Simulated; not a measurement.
# A computed series for KBr: response to strain

The reference is KBr in the rock salt structure (space group Fm-3m, No. 225; a = 6.5491 Å). Axes: x, y, z lie along the cube axes.

Strains are applied to the cell and any free atomic positions relax; under biaxial strain the out-of-plane vector relaxes too.

The values are results of PBEsol (PAW; 420 eV plane waves; spin-orbit coupling left out), not measurements.

Notes on the quantities. pressure: mean of the normal stresses, compression positive.

```tsv
variant	volume per atom	pressure
base	35.11 Å³	0.01 GPa
biaxial strain −2.08 %, plane normal [111], relaxed out of plane	34.43 Å³	0.31 GPa
biaxial strain −1.67 %, plane normal [111], relaxed out of plane	34.57 Å³	0.25 GPa
biaxial strain −0.83 %, plane normal [111], relaxed out of plane	34.86 Å³	0.12 GPa
biaxial strain −0.42 %, plane normal [111], relaxed out of plane	34.99 Å³	0.06 GPa
biaxial strain +0.42 %, plane normal [111], relaxed out of plane	35.26 Å³	-0.06 GPa
biaxial strain +0.83 %, plane normal [111], relaxed out of plane	35.39 Å³	-0.11 GPa
biaxial strain +1.25 %, plane normal [111], relaxed out of plane	…	-0.17 GPa
biaxial strain +1.67 %, plane normal [111], relaxed out of plane	…	-0.22 GPa
biaxial strain +2.08 %, plane normal [111], relaxed out of plane	35.75 Å³	…
```

Question: What belongs in the blanks?

Answer: 
- biaxial strain +1.25 %, plane normal [111], relaxed out of plane, volume per atom: 35.51 Å³
- biaxial strain +1.67 %, plane normal [111], relaxed out of plane, volume per atom: 35.64 Å³
- biaxial strain +2.08 %, plane normal [111], relaxed out of plane, pressure: -0.27 GPa

No phonon test of stability was made.
